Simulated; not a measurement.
# KNbO3: response to strain

Start from KNbO$_{3}$ in the cubic perovskite structure (space group Pm-3m, No. 221; a = 3.986 Å). Axes: x, y, z lie along the cube axes.

Strains are applied to the cell and any free atomic positions relax; under biaxial strain the out-of-plane vector relaxes too.

All numbers come from PBEsol (plane waves to 420 eV, PAW, spin-orbit coupling left out).

Candidates:
(a) tensor shear ε_yz = +3.64 %
(b) uniaxial strain ε_yy = +4.33 %
(c) biaxial strain +0.80 %, plane normal [111], relaxed out of plane

Notes on the quantities. energy relative to the base: free energy F.

### Question
Order them by energy relative to the base, highest first.

### Answer
(b) uniaxial strain ε_yy = +4.33 % (+27 meV/atom), (a) tensor shear ε_yz = +3.64 % (+20 meV/atom), (c) biaxial strain +0.80 %, plane normal [111], relaxed out of plane (+1.7 meV/atom)

No phonon test of stability was made. Many cubic perovskites are stable only at high temperature; tilts and polar distortions were not tested. This is not the structure that KNbO3 has at room temperature and ambient pressure.

The program is a quantum-chemistry and plane-wave code.
